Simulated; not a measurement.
A working input for the (100) slab of FeNi3 (cut from a parent of space group no. 221; 12 atoms in the cell) (DFT, PBE, plane waves, PAW files):

Input:
```yaml
# FeNi3
crystal:
  lattice:
    - [3.570448, 0.000000, 0.000000]
    - [0.000000, 3.570448, 0.000000]
    - [0.000000, 0.000000, 24.776100]
  atoms:
    - { symbol: Fe, position_ang: [0.000000, 0.000000, 9.755193], spin: 4.0 }
    - { symbol: Fe, position_ang: [0.000000, 0.000000, 13.265694], spin: 4.0 }
    - { symbol: Fe, position_ang: [0.000000, 0.000000, 16.776096], spin: 4.0 }
    - { symbol: Ni, position_ang: [1.785224, 1.785224, 9.755193], spin: 2.0 }
    - { symbol: Ni, position_ang: [0.000000, 1.785224, 8.000004], spin: 2.0 }
    - { symbol: Ni, position_ang: [1.785224, 0.000000, 8.000004], spin: 2.0 }
    - { symbol: Ni, position_ang: [1.785224, 1.785224, 13.265694], spin: 2.0 }
    - { symbol: Ni, position_ang: [0.000000, 1.785224, 11.510505], spin: 2.0 }
    - { symbol: Ni, position_ang: [1.785224, 0.000000, 11.510505], spin: 2.0 }
    - { symbol: Ni, position_ang: [1.785224, 1.785224, 16.776096], spin: 2.0 }
    - { symbol: Ni, position_ang: [0.000000, 1.785224, 15.020907], spin: 2.0 }
    - { symbol: Ni, position_ang: [1.785224, 0.000000, 15.020907], spin: 2.0 }
basis:
  ecutwfc: 420.0 eV
kpoints:
  mp_grid: { grid: [9, 9, 1] }
hamiltonian:
  xc: pbe
  pseudopotentials: { paw: { folder: ./paw }, kind: paw }
magnetization:
  spin_polarized: true
scf:
  occupations: { method: cold, width: 0.272 eV }
output:
  forces: true
  eigenvalues: true
  stress: true
```

The run converged in 31 iterations: free energy E − TS (on the zero of these files) -65996.3091 eV; Fermi level (on the code's own zero) 4.97 eV; pressure averaged over the cell with its vacuum -2.35 GPa; largest force (vector length) 0.838 eV/Å; size of the cell's spin moment 14.86 μB. Each of these slips is then made, one at a time:

(1)
```diff
-  mp_grid: { grid: [9, 9, 1] }
+  mp_grid: { grid: [9, 9, 3] }
```

(2)
```diff
+  max_iter: 4
```

Problem. Predict the outcome of each change.

Solution. 
(1) K-points along the vacuum direction. The run converged in 31 iterations, and against the sound input the free energy is nearly the same (within 1 meV/atom), the largest force stays at 0.8375 eV/Å and the size of the net moment stays at 1.24 μB/atom.

(2) An iteration limit that is too low. The run ended unconverged after 4 iterations.
```
did not converge after 4 iterations: magnetization_residual = 3.13e0 (threshold 1.00e-7), under the density mixer `msr1`, which `scf.mixing.algorithm: auto` chose by the deck's other keys (type `scf.mixing.algorithm: msr1` to keep it); raise `scf.max_iter`, which need not help a stalled SCF, or adjust the mixing (`scf.mixing`) or, under a smearing, [...]
```

The starting cell comes from a database of computed structures (which also holds hypothetical and non-ambient phases and stackings), without a prior relaxation at this level. The slab is cut from that crystal, and its faces are unrelaxed. Its lattice was rescaled in the plane by a random factor within 2.5 % of one. The magnetic order is the one reached from the typed start; others were not searched systematically. The two faces of this cut differ, and no dipole correction was used.

Left out of this page: 2 runs of the series with a known weakness of the program; 1 run of the series outside the window shown, repeating another row's setting, or not comparable.
